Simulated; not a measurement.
A structure of Zr-slab on MoSSe (a run towards one local minimum of the spacing) (MoSSe trigonal-prismatic (1H); layers strained to one cell) off equilibrium:

```xyz
7
Lattice="3.2171 0.0000 0.0000 -1.6086 2.7861 0.0000 0.0000 0.0000 31.8300" Properties=species:S:1:pos:R:3 pbc="T T T"
S      1.6086     0.9287     9.0000
Mo     0.0000     1.8574    10.5300
Se     1.6086     0.9287    12.2500
Zr     0.0000     1.8574    15.1500
Zr     1.6086     0.9287    17.7100
Zr     0.0000     1.8574    20.2700
Zr     1.6086     0.9287    22.8300
```

Computed with PBE (plane waves to 420 eV, PAW). No spin–orbit coupling; the runs are not spin-polarised. Its k-point mesh 15×15×1, Fermi–Dirac width 0.05 eV. A dipole correction is on.

### Question
What forces act on the atoms (eV/Å, in the order given)?

### Answer
```json
[
 {"atom": "S1", "Fx": "0.000", "Fy": "0.000", "Fz": "-0.207"},
 {"atom": "Mo2", "Fx": "0.000", "Fy": "0.000", "Fz": "-0.125"},
 {"atom": "Se3", "Fx": "0.000", "Fy": "0.000", "Fz": "0.801"},
 {"atom": "Zr4", "Fx": "0.000", "Fy": "0.000", "Fz": "-0.217"},
 {"atom": "Zr5", "Fx": "0.000", "Fy": "0.000", "Fz": "-0.477"},
 {"atom": "Zr6", "Fx": "0.000", "Fy": "0.000", "Fz": "0.554"},
 {"atom": "Zr7", "Fx": "0.000", "Fy": "0.000", "Fz": "-0.329"}
]
```
